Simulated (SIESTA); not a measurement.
Worked example: self-consistent single point of AlB₂ (P6/mmm, 3 atoms in the cell) in SIESTA

Method: SIESTA with GGA PBE, numerical atomic orbitals DZP, PseudoDojo PBE standard norm-conserving potentials (rewritten from UPF to PSML).

Input:

```
# files in the folder: Al.psml B.psml (PseudoDojo PBE standard)
SystemName  AlB2
SystemLabel AlB2

NumberOfAtoms                3
NumberOfSpecies              2
%block ChemicalSpeciesLabel
  1 13 Al
  2 5 B
%endblock ChemicalSpeciesLabel
LatticeConstant              1.0 Ang
%block LatticeVectors
     2.944734000    0.000000000    0.000000000
    -1.472367000    2.550214000    0.000000000
     0.000000000    0.000000000    3.211644000
%endblock LatticeVectors
AtomicCoordinatesFormat      Fractional
%block AtomicCoordinatesAndAtomicSpecies
     0.000000000    0.000000000    0.000000000  1
     0.666667000    0.333333000    0.500000000  2
     0.333333000    0.666667000    0.500000000  2
%endblock AtomicCoordinatesAndAtomicSpecies

XC.functional                GGA
XC.authors                   PBE
PAO.BasisSize                DZP
PAO.EnergyShift              0.01 Ry
MeshCutoff                   350 Ry
%block kgrid.MonkhorstPack
   13   0   0  0.0
    0  13   0  0.0
    0   0  10  0.0
%endblock kgrid.MonkhorstPack
OccupationFunction           MP
OccupationMPOrder            0
ElectronicTemperature        200.0 meV

MaxSCFIterations             150
SCF.Mixer.Method             Broyden
SCF.Mixer.Weight             0.2
SCF.Mixer.History            6
SCF.DM.Tolerance             1.0E-05
Diag.ParallelOverK           true
WriteForces                  true
Charge.Mulliken              end
```

Output (repeated stretches shortened):

```
reinit: Reading from file input.fdf

reinit: System Name: AlB2
reinit: System Label: AlB2

coor:   Atomic-coordinates input format  =     Fractional

siesta: Atomic coordinates (Bohr) and species
siesta:      0.00000   0.00000   0.00000  1        1
siesta:      2.78237   1.60640   3.03456  2        2
siesta:     -0.00000   3.21281   3.03456  2        3

siesta: System type = bulk

initatomlists: Number of atoms, orbitals, and projectors:      3    39    34

siesta: ******************** Simulation parameters ****************************
redata: Spin configuration                          = none
redata: Time-Reversal Symmetry                      = T
redata: Number of Atomic Species                    =        2
redata: Mesh Cutoff                                 =   350.0000 Ry
redata: Net charge of the system                    =     0.0000 |e|
redata: Min. number of SCF Iter                     =        0
redata: Max. number of SCF Iter                     =      150
redata: SCF convergence failure will abort job
redata: SCF mix quantity                            = Hamiltonian
redata: Mix DM or H after convergence               =   F
redata: Recompute H after scf cycle                 =   F
redata: Mix DM in first SCF step                    =   T
redata: No kicks to SCF
redata: DM Mixing Weight for Kicks                  =     0.5000
redata: Require Harris convergence for SCF          =   F
redata: Harris energy tolerance for SCF             =     0.000100 eV
redata: Require DM convergence for SCF              =   T
redata: DM tolerance for SCF                        =     0.000010
redata: Require EDM convergence for SCF             =   F
redata: EDM tolerance for SCF                       =     0.001000 eV
redata: Require H convergence for SCF               =   T
redata: Hamiltonian tolerance for SCF               =     0.001000 eV
redata: Require (free) Energy convergence for SCF   =   F
   [... lines left out ...]
diag: Used triangular part                          = Lower
diag: Absolute tolerance                            =  0.100E-15
diag: Orthogonalization factor                      =  0.100E-05
diag: Memory factor                                 =  1.0000

superc: Internal auxiliary supercell:     9 x     9 x     5  =     405
superc: Number of atoms, orbitals, and projectors:   1215  15795  13770

                        Single-point calculation

superc: Internal auxiliary supercell:     9 x     9 x     5  =     405
superc: Number of atoms, orbitals, and projectors:   1215  15795  13770

outcell: Unit cell vectors (Ang):
        2.944734    0.000000    0.000000
       -1.472367    2.550214    0.000000
        0.000000    0.000000    3.211644

outcell: Cell vector modules (Ang)   :    2.944734    2.944734    3.211644
outcell: Cell angles (23,13,12) (deg):     90.0000     90.0000    120.0000
outcell: Cell volume (Ang**3)        :     24.1185
new_DM -- step:     1
Initializing Density Matrix...

Attempting to read DM from file... Failed...
DM filled with atomic data:

InitMesh: MESH = 30 x 30 x 40 = 36000
InitMesh: Mesh cutoff (required, used) =   350.000   382.465 Ry

stepf: Methfessel-Paxton step function
       Using Hermite-Gauss polynomials of order  0
        iscf     Eharris(eV)        E_KS(eV)     FreeEng(eV)     dDmax    Ef(eV) dHmax(eV)
   scf:    1     -204.725058     -221.826263     -221.834095  1.847313 -5.593046  2.973371
   scf:    2     -222.938126     -222.413395     -222.421430  0.044504 -5.528396  1.839104
   scf:    3     -222.997892     -222.800136     -222.810621  0.051335 -5.478918  0.078935
   scf:    4     -222.800437     -222.800455     -222.810855  0.007197 -5.478108  0.053177
   scf:    5     -222.801414     -222.801025     -222.811563  0.005723 -5.475774  0.010771
   scf:    6     -222.801030     -222.801028     -222.811570  0.000419 -5.476405  0.008743
   [... 5 lines left out ...]
   scf:   12     -222.801023     -222.801023     -222.811585  0.000048 -5.478879  0.000258
   scf:   13     -222.801022     -222.801023     -222.811585  0.000031 -5.478926  0.000183
   scf:   14     -222.801022     -222.801022     -222.811585  0.000023 -5.478961  0.000120
   scf:   15     -222.801022     -222.801022     -222.811585  0.000011 -5.478978  0.000092
   scf:   16     -222.801022     -222.801022     -222.811585  0.000008 -5.478991  0.000072
SCF Convergence by DM+H criterion
max |DM_out - DM_in|         :     0.0000083187
max |H_out - H_in|      (eV) :     0.0000719161
SCF cycle converged after 16 iterations

Using DM_out to compute the final energy and forces

siesta: E_KS(eV) =             -222.8010

siesta: E_KS - E_eggbox =      -222.8010

siesta: Atomic forces (eV/Ang):
     1   -0.000000    0.000000   -0.000000
     2   -0.000056    0.000034   -0.000000
     3    0.000056   -0.000034    0.000000
   Tot   -0.000000    0.000000   -0.000000
   Max    0.000056
   Res    0.000031    sqrt( Sum f_i^2 / 3N )
   Max    0.000056    constrained

Stress tensor Voigt[x,y,z,yz,xz,xy] (kbar):     -187.72     -187.72      -92.62       -0.00       -0.00       -0.01
(Free)E + p*V (eV/cell)     -220.4629
Target enthalpy (eV/cell)     -222.8116

siesta: Program's energy decomposition (eV):
siesta: Ebs     =      -113.846628
siesta: Eions   =       456.495772
siesta: Ena     =       178.876332
siesta: Ekin    =       142.961112
siesta: Enl     =        11.704664
siesta: Eso     =         0.000000
siesta: Edftu   =         0.000000
siesta: DEna    =        -0.398535
siesta: DUscf   =         0.871306
siesta: DUext   =         0.000000
siesta: Ex      =       -87.547752
siesta: Ec      =       -12.772380
siesta: Exc     =      -100.320132
siesta: Eharris =      -222.801022
siesta: Etot    =      -222.801022
siesta: FreeEng =      -222.811585

siesta: Stress tensor (static) (eV/Ang**3):
siesta:    -0.117163   -0.000003    0.000000
siesta:    -0.000003   -0.117168    0.000000
siesta:    -0.000000   -0.000000   -0.057811

siesta: Cell volume =         24.118489 Ang**3

siesta: Pressure (static):
siesta:                Solid            Molecule  Units
siesta:           0.00106061          0.00106063  Ry/Bohr**3
siesta:           0.09738080          0.09738233  eV/Ang**3
siesta:         156.02124353        156.02369946  kBar

mulliken: Atomic and Orbital Populations:

Species: Al
Atom  Qatom  Qorb
               3s      3s      3py     3pz     3px     3py     3pz     3px
               3Pdxy   3Pdyz   3Pdz2   3Pdxz   3Pdx2-y2
   1  3.241  -0.098   0.517  -0.074  -0.099  -0.074   0.503   0.508   0.503
              0.268   0.411   0.195   0.411   0.268

Species: B
Atom  Qatom  Qorb
               2s      2s      2py     2pz     2px     2py     2pz     2px
               3Pdxy   3Pdyz   3Pdz2   3Pdxz   3Pdx2-y2
   2  2.880  -0.035   0.683  -0.045  -0.052  -0.045   0.725   0.689   0.725
              0.043   0.059   0.030   0.059   0.043
   3  2.880  -0.035   0.683  -0.045  -0.052  -0.045   0.725   0.689   0.725
              0.043   0.059   0.030   0.059   0.043

mulliken: Qtot =        9.000

Mulliken Atomic Populations:
Atom #   charge [q] valence [e]  Species
     1    -0.240820    3.240820  Al
     2     0.120410    2.879590  B
     3     0.120410    2.879590  B
 Total    -0.000000
```

The run converged in 16 iterations.

The starting cell comes from a database of computed structures (which also holds hypothetical and non-ambient phases and stackings), without a prior relaxation at this level. Its lattice was rescaled by a random factor within 2.5 % of one. Values carry the incompleteness of an atom-centred basis. With a pressure of about 16 GPa the cell is away from its equilibrium volume at this level.

Cost on one core of a shared machine: roughly 90 s.
